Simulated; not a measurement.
Results of BLYP (plane waves, PAW) for chalcopyrite LiInTe2.

Settings: plane-wave cutoff 520 eV, 8×8×8 k mesh, Fermi–Dirac smearing 0.01 eV, scalar-relativistic PAW data made under PBE.

On both sides of the equilibrium volume: at 35.512 Å³/atom the pressure is 0.44 GPa and the direct gap at Γ 1.207 eV; at 36.961 Å³/atom they are -0.39 GPa and 1.124 eV. The fitted bulk modulus is 20.4 GPa.

### Question
Work out the volume deformation potential of this gap and its pressure coefficient, in two ways.

### Answer
a_V = dE_g/d ln V = (1.124 − 1.207)/ln(36.961/35.512) = -2.08 eV. Since dP = −B d ln V, dE_g/dP = −a_V/B = 102 meV/GPa. Straight from the pressures: (1.207 − 1.124)/(0.44 − (-0.39)) = 100 meV/GPa. At this level and over this range the gap at Γ widens under pressure.

Spin–orbit coupling is not included; with these elements it can move the gap by several tenths of an eV or more.

Note: the cell is over a tenth larger than the published one (another phase or state, or a fault of the published cell, is possible); the bulk modulus comes from volumes at which shape and atoms were relaxed.
